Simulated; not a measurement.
Starting geometry of a relaxation of a model of amorphous Si24O48C, as a machine-learned potential (CHGNet) left it. It is a model cell: composition and starting density were chosen by hand, and all elements were melted together.

```
CO48Si24
1.0
   10.31487     0.00000     0.00000
    0.00000    10.31487     0.00000
    0.00000     0.00000    10.31487
Si O C
24 48 1
Direct
  0.91317   0.99670   0.05897
  0.85607   0.62804   0.61017
  0.11272   0.98420   0.27321
  0.51048   0.24351   0.12614
  0.41335   0.69547   0.11644
  0.43777   0.38331   0.61023
  0.42328   0.97583   0.23178
  0.98888   0.37120   0.67227
  0.98441   0.83373   0.47770
  0.22787   0.51107   0.76360
  0.53826   0.90391   0.69957
  0.33437   0.14112   0.70759
  0.95652   0.22190   0.39882
  0.19018   0.40767   0.06069
  0.73060   0.60440   0.34435
  0.29306   0.77958   0.84574
  0.46507   0.47790   0.30901
  0.87957   0.27957   0.93530
  0.09785   0.96628   0.71720
  0.60375   0.35669   0.85735
  0.94192   0.45053   0.18604
  0.68096   0.87348   0.42939
  0.82525   0.87795   0.80382
  0.72354   0.09868   0.26773
  0.83411   0.73795   0.72403
  0.80880   0.16145   0.38405
  0.56304   0.34191   0.70351
  0.31100   0.73531   0.00009
  0.05900   0.98151   0.12345
  0.18861   0.89887   0.83125
  0.43580   0.34588   0.22266
  0.86470   0.88304   0.96005
  0.13053   0.43982   0.66279
  0.27351   0.97763   0.28136
  0.61840   0.50907   0.28991
  0.35135   0.25197   0.59266
  0.97221   0.27269   0.54810
  0.73650   0.27553   0.87091
  0.88253   0.48785   0.67502
  0.67620   0.93280   0.77558
  0.58188   0.85446   0.55133
  0.87658   0.38719   0.05418
  0.08319   0.50446   0.13582
  0.94234   0.97772   0.75184
  0.97368   0.68084   0.51671
  0.06357   0.11144   0.35632
  0.05041   0.85256   0.33585
  0.51779   0.59468   0.04573
  0.66790   0.71873   0.94562
  0.44884   0.03350   0.67523
  0.44234   0.09916   0.13640
  0.51069   0.29986   0.97690
  0.60899   0.99764   0.33579
  0.91388   0.13910   0.99361
  0.98002   0.30330   0.81518
  0.74134   0.59453   0.50331
  0.44944   0.44782   0.46483
  0.46416   0.83603   0.17348
  0.80717   0.00081   0.17856
  0.09155   0.89430   0.57665
  0.63418   0.51236   0.88060
  0.43696   0.80633   0.77834
  0.21240   0.66675   0.77007
  0.65587   0.21484   0.18494
  0.85759   0.56657   0.25548
  0.83315   0.89797   0.47541
  0.68393   0.75567   0.32375
  0.37844   0.59998   0.24339
  0.37184   0.49042   0.70490
  0.18052   0.09997   0.68912
  0.21025   0.45621   0.91059
  0.96746   0.34108   0.29684
  0.61089   0.61724   0.95564
```

Method: PBE, scalar-relativistic without spin-orbit coupling (plane waves to 420 eV, PAW). Sampling: the zone centre alone; Fermi-Dirac width 0.02 eV; no spin polarisation. The cell may change its shape at fixed volume.

Neighbours within Si-Si 2.60 Å, Si-O 1.90 Å, Si-C 2.19 Å, O-O 1.58 Å, O-C 1.70 Å, C-C 1.78 Å count as bonded. Two cations that share two anions don't count as bonded, nor two that share one unless they lie closer than Si-Si 2.38 Å, Si-C 2.00 Å, C-C 1.63 Å.

What does the relaxation do?

The energy falls by 19 meV/atom in 25 steps, and the largest force component goes from 1.56 to 0.015 eV/Å. Self-consistency was reached. Stress components of up to 1.0 GPa stay. Mean coordination at one set of cut-offs (metal atoms count anions alone where O, N, F or Cl are present): Si 3.83 to 3.83, O 1.98 to 1.98, C 3.00 to 3.00. A later run seeded with moments kept them and lay lower, so this end isn't the lowest state found.

How do the atoms move (Å, apart from the cell's own change and a common shift)?


```
atom     dx     dy     dz
----  -----  -----  -----
O53    0.35   0.11   0.41
O38    0.15   0.19  -0.29
O34   -0.27   0.01  -0.22
O26    0.01   0.33   0.04
O54   -0.28  -0.03  -0.16
O51   -0.21   0.03  -0.23
O52    0.19  -0.18  -0.17
O71    0.20   0.17   0.15
Si7   -0.27   0.12  -0.07
O63    0.26   0.00  -0.14
O55    0.14   0.14   0.21
O42   -0.17  -0.15   0.16
O64   -0.19  -0.18   0.08
O43   -0.19  -0.01  -0.17
O27    0.05  -0.13  -0.21
O29   -0.12   0.15  -0.16
O72    0.16   0.13   0.12
O39    0.19   0.10   0.09
O31    0.05   0.07  -0.21
Si14  -0.19  -0.12  -0.04
O69    0.09  -0.19   0.07
Si3   -0.19   0.05  -0.09
O47   -0.15   0.06  -0.14
Si8    0.14   0.09   0.13
Si24   0.01   0.07   0.18
O66    0.07  -0.08   0.17
O49    0.06  -0.18   0.02
O41    0.08  -0.14   0.10
O59    0.06   0.12   0.13
O61   -0.12  -0.04  -0.13
O62    0.07   0.09   0.15
Si20   0.06  -0.04  -0.17
O57   -0.11  -0.11  -0.09
O37    0.09   0.03   0.15
Si6   -0.02  -0.15  -0.08
O48   -0.10   0.06  -0.12
Si10   0.16   0.02   0.05
Si22   0.11   0.00   0.12
Si4   -0.04  -0.10  -0.11
Si1   -0.13   0.08  -0.02
O58   -0.12   0.07   0.05
O60    0.04  -0.14  -0.04
O33    0.11   0.02   0.09
O46   -0.14   0.02   0.02
O70    0.04  -0.13  -0.04
O36    0.01  -0.13  -0.05
Si13   0.01   0.11   0.06
O45   -0.01  -0.04  -0.11
O32   -0.09  -0.01   0.06
O44    0.08  -0.06   0.03
C73   -0.05  -0.07  -0.06
O56    0.02  -0.03   0.09
Si17   0.01   0.00  -0.10
O35   -0.05   0.08   0.02
Si11   0.04   0.01   0.09
O28   -0.07   0.03   0.06
Si12  -0.01  -0.09   0.00
O65   -0.08  -0.03   0.02
O67    0.08   0.02   0.04
O25    0.07   0.02   0.04
O40    0.05   0.03   0.06
Si19   0.04  -0.07  -0.01
Si2    0.08   0.00   0.01
Si9    0.00  -0.06  -0.04
Si5   -0.03   0.06   0.03
O30    0.02  -0.06   0.01
Si21  -0.04   0.00   0.05
O50    0.05  -0.03   0.03
Si18  -0.06   0.02   0.00
Si15  -0.04   0.02   0.03
Si16   0.05   0.02   0.01
Si23   0.03   0.03  -0.01
O68    0.01   0.02   0.01
```
